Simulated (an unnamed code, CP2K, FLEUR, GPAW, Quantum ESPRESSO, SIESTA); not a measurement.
# Y₂BiO₂ (I4/mmm, 5 atoms in the cell) computed with different codes at matched settings

Self-consistent single point.

```
CELL_PARAMETERS angstrom
     -1.93561     1.93561     6.73631
      1.93561    -1.93561     6.73631
      1.93561     1.93561    -6.73631
ATOMIC_POSITIONS crystal
  Y  0.66842 0.66842 0.00000
  Y  0.33158 0.33158 0.00000
  Bi 0.00000 0.00000 0.00000
  O  0.75000 0.25000 0.50000
  O  0.25000 0.75000 0.50000
```

All programs got the same cell, k-point mesh and kind of occupations (in the unnamed code's words: kpoints.mp_grid.grid = 7 7 7; scf.occupations.method = gaussian; scf.occupations.width = 0.272 eV); potentials, basis and cutoffs are each program's usual ones.

| code | model | pressure (GPa) | largest force (eV/Å) | k-points | cutoff |
|---|---|---|---|---|---|
| GPAW | PBEsol, GPAW PAW datasets PBEsol (made by gpaw-setup) | – | 0.320 | 40 | 950 eV |
| unnamed code | PBEsol, PAW files made with PBE | -2.54 | 0.240 | 40 | default |
| SIESTA | GGA PBEsol, numerical atomic orbitals DZP, PseudoDojo PBEsol standard norm-conserving potentials (rewritten from UPF to PSML) | -0.92 | 0.193 | 172 | grid 350 Ry |
| FLEUR | PBEsol, all-electron FLAPW (FLEUR), scalar-relativistic valence | – | 0.312 | 40 | Kmax 4.4 1/bohr |
| Quantum ESPRESSO | PBEsol, SSSP 1.1.2 efficiency (PBE) pseudopotentials | -2.51 | 0.238 | 40 | 55 Ry |
| CP2K | PBEsol, GPW, DZVP-MOLOPT-SR-GTH basis, GTH-PBE potentials (GTH_POTENTIALS) | -1.31 | 0.164 | 172 | grid 500 Ry |

A dash marks a value that a program does not give, or that is left out as unsure.

The spread over the programs that give each value: pressure within 1.62 GPa; size of the largest force, whatever its direction, within 0.156 eV/Å.

The starting cell comes from a database of computed structures (which also holds hypothetical and non-ambient phases and stackings), without a prior relaxation at this level. On the unnamed code's run: Spin-orbit coupling is off.

Why do the programs differ, and what cannot be compared?

Differences of this kind can come from the potentials, where these differ, and from what each basis and cutoff leave unconverged. The valence holds different numbers of electrons (GPAW 49, the unnamed code 49, SIESTA 49, FLEUR 49, Quantum ESPRESSO 49, CP2K 39). The zero of total energies and Fermi levels follows the potentials and each program's conventions, so they are not compared here. SIESTA and CP2K use small atom-centred bases, whose incompleteness enters pressures, forces and empty levels differently from a plane-wave cutoff. FLEUR treats all electrons, but the usual bases taken here (sphere radii, linearisation, local orbitals, empty states) were not tested for convergence, so the values are no reference for the others. The unnamed code's pressure is given at a fixed set of plane waves, as the other plane-wave codes print theirs; with its correction for the finite basis it is -2.39 GPa. The pressure of GPAW is left out: its cutoff lies under the one at which its stress was checked. The programs reduce the same mesh by symmetry to different extents, which changes the work and not the result. In the pressure, SIESTA (by 1.61) and CP2K (by 1.22) lie more than 1 GPa from the median of the plane-wave programs. In the force vectors, SIESTA (by 0.433) lies more than 0.08 eV/Å from the median of the plane-wave programs: its forces on the Y atoms point the opposite way.

Left out of this page: ABINIT (stopped by limits of time or memory); Elk (not drawn, or without a comparable value).

Keys are those of the unnamed code.
